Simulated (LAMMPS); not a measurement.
Quenches at 1e+14 K/s across the composition of Au (fcc) with a share x of Au sites Pt; each row starts from its own melt temperature.

Model: classical MD, pair style eam, the elements' _u3.eam files (universal-3 set of Foiles, Baskes and Daw); code LAMMPS.

```csv
x,density,state
0.25,19.3 g/cm³ (one sample),glass
0.5,19.9 g/cm³ (one sample),glass
0.75,20.5 g/cm³ (one sample),glass
```
